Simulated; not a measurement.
**TiAl (1 0 1) on corundum (0 0 1) (film strained to the substrate, started from cuts of the bulks and a machine-learned relaxation)**

A periodic stack without vacuum, TiAl (1 0 1) on corundum (0 0 1) (film strained to the substrate, started from cuts of the bulks and a machine-learned relaxation): substrate slab Al24O36, film Ti12Al12, surface cells [[-1, 1], [-1, -1]] and [[3, 0], [0, 1]], film strained by -2.9 and -1.7 %, outermost planes Al/Al and AlTi/AlTi as cut, which need not be the usual terminations and can put a slab off its formula.

The start was prepared with a machine-learned potential, and the result is one local minimum, with the in-plane cell held and forces under 0.04 eV/Å; the film can end far from its bulk form.

Level of theory: PBE (plane waves to 420 eV, PAW). Spin–orbit coupling is left out; the runs are not spin-polarised; PBE gaps are too small against experiment. Its k-point mesh 3×6×1, Fermi–Dirac width 0.05 eV.

```
Quantity                                                                                    Value
--------------------------------------------------------------------------------  ---------------
interface area                                                                            40.1 Å²
period                                                                                    23.46 Å
gaps between the outermost planes at the two interfaces                           1.78 and 1.71 Å
Al–Ti contacts across the interfaces within 1.22 times the sum of covalent radii   7, mean 2.84 Å
Al–Al contacts across the interfaces within 1.22 times the sum of covalent radii   6, mean 2.76 Å
O–Ti contacts across the interfaces within 1.22 times the sum of covalent radii    3, mean 2.29 Å
Al–O contacts across the interfaces within 1.22 times the sum of covalent radii    1, mean 2.15 Å
```

```
CELL_PARAMETERS angstrom
      8.32891     0.00030     0.04087
      0.00014     4.80827    -0.07477
     -0.22880    -0.97818    23.47593
ATOMIC_POSITIONS crystal
  Al 0.50075 0.47323 0.12700
  Al 0.99456 0.98018 0.12360
  Al 0.32468 0.98105 0.05327
  Al 0.82188 0.47036 0.05213
  Al 0.65903 0.97240 0.11261
  Al 0.15858 0.47897 0.11129
  Al 0.32982 0.00346 0.20249
  Al 0.83183 0.50330 0.20335
  O  0.14711 0.13480 0.07681
  O  0.64190 0.63089 0.07449
  O  0.49567 0.15078 0.07903
  O  0.99747 0.64700 0.07363
  O  0.50636 0.83011 0.16641
  O  0.00699 0.33652 0.16639
  O  0.81754 0.83862 0.16587
  O  0.31794 0.34659 0.16582
  O  0.66517 0.29812 0.16724
  O  0.16435 0.80051 0.16461
  O  0.82657 0.11031 0.07030
  O  0.32009 0.61080 0.06085
  Al 0.33214 0.03562 0.31697
  Al 0.83284 0.53512 0.31771
  Al 0.66564 0.00961 0.22463
  Al 0.16412 0.50941 0.22362
  Al 0.49808 0.52939 0.29532
  Al 0.99931 0.02970 0.29603
  Al 0.66680 0.05510 0.38868
  Al 0.16703 0.55566 0.38916
  O  0.48437 0.17198 0.25915
  O  0.98534 0.67286 0.25972
  O  0.33026 0.71399 0.25971
  O  0.83188 0.21352 0.26037
  O  0.34586 0.39311 0.35223
  O  0.84682 0.89338 0.35291
  O  0.65187 0.39104 0.35245
  O  0.15300 0.89328 0.35332
  O  0.49964 0.85225 0.35253
  O  0.00093 0.35073 0.35305
  O  0.17861 0.17201 0.25913
  O  0.67904 0.67295 0.25983
  Al 0.66838 0.09443 0.50004
  Al 0.16513 0.58748 0.50186
  Al 0.50135 0.56187 0.40933
  Al 0.99974 0.06143 0.41078
  Al 0.33362 0.07255 0.48607
  Al 0.83428 0.58822 0.48969
  Al 0.50926 0.62962 0.55937
  Al 0.00200 0.09763 0.56006
  O  0.82080 0.23318 0.44630
  O  0.32241 0.71946 0.44637
  O  0.66795 0.76425 0.44551
  O  0.17011 0.26480 0.44757
  O  0.17794 0.93603 0.53463
  O  0.67861 0.43230 0.54077
  O  0.49396 0.96051 0.53505
  O  0.99619 0.44955 0.54155
  O  0.32422 0.43649 0.54962
  O  0.82840 0.91751 0.53661
  O  0.50981 0.23091 0.44634
  O  0.01191 0.72116 0.44590
  Ti 0.31010 0.42147 0.63599
  Ti 0.65317 0.44414 0.65754
  Ti 0.98851 0.44081 0.65971
  Al 0.15192 0.94105 0.65974
  Al 0.48321 0.93583 0.65955
  Al 0.82106 0.94245 0.65615
  Ti 0.32115 0.15946 0.75703
  Ti 0.65455 0.13424 0.75631
  Ti 0.98950 0.14208 0.76018
  Al 0.15629 0.64661 0.75481
  Al 0.48695 0.64363 0.75419
  Al 0.82111 0.64045 0.75693
  Ti 0.32299 0.82297 0.85193
  Ti 0.65648 0.84811 0.85676
  Ti 0.98889 0.84342 0.85771
  Al 0.16045 0.33695 0.85876
  Al 0.48701 0.33820 0.85738
  Al 0.82135 0.34233 0.85639
  Ti 0.32383 0.54175 0.97301
  Ti 0.65706 0.53476 0.95183
  Ti 0.98829 0.53551 0.95274
  Al 0.15804 0.03871 0.95270
  Al 0.48852 0.03806 0.95193
  Al 0.82439 0.02884 0.97920
```
